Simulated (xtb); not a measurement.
xtb 6.7.1, GFN2-xTB: Hf(Cp)2(Me) ([CH3][Hf+2].c1cc[cH-]c1.c1cc[cH-]c1), charge 0, multiplicity 2, 25 atoms. The geometry is a generated start, not checked to be a minimum at this level.

```json
{
 "run_flags": "--grad",
 "method": "GFN2-xTB",
 "--acc": "1 (default)",
 "--etemp (K)": "300 (default)",
 "basis_functions": "67",
 "valence_electrons": "61"
}
```

```xyz
25

Hf     0.1290     0.3033     0.0329
C      1.2450    -1.6213     1.0726
C     -0.1328    -1.9187     1.1103
C     -0.7722    -0.9653     1.9302
C      0.2210    -0.0944     2.4360
C      1.4674    -0.5061     1.9125
H      2.0142    -2.2473     0.6401
H     -0.5969    -2.8009     0.6951
H     -1.8030    -1.0020     2.2564
H      0.0754     0.6586     3.1976
H      2.4319    -0.1074     2.1927
C     -1.5726    -0.8558    -1.3572
C     -0.3431    -0.9413    -2.0391
C      0.0476     0.3687    -2.3983
C     -0.9481     1.2594    -1.9340
C     -1.9377     0.5039    -1.2630
H     -2.1950    -1.6913    -1.0702
H      0.1322    -1.8541    -2.3717
H      0.8747     0.6288    -3.0440
H     -1.0033     2.3153    -2.1539
H     -2.8936     0.8802    -0.9240
C      1.2191     2.1610     0.2366
H      1.1093     2.6086     1.2312
H      0.9375     2.9330    -0.4841
H      2.2940     1.9853     0.0954
```

Charge 0 and multiplicity 2 are set for this test and not shown to be the ground state. GFN-xTB has no spin term: --uhf 1 sets the occupations alone.

One run each on 1 thread. Values of broydamp tried: 0.02, 0.05, 0.1, 0.2, 0.4 (default), 0.6, 0.8, 1.

Q: Which value of broydamp needs the fewest SCC iterations, and what happens away from it?

A: Fewest SCC iterations, within one of each other: 0.1 with 18, 0.2 with 18. The count rises to 51 at 1. All converge to one solution.

| broydamp | SCC iterations | end |
|---|---|---|
| 0.02 | 29 | same solution |
| 0.05 | 25 | same solution |
| 0.1 | 18 | same solution |
| 0.2 | 18 | same solution |
| 0.4 (default) | 22 | same solution |
| 0.6 | 26 | same solution |
| 0.8 | 37 | same solution |
| 1 | 51 | same solution |
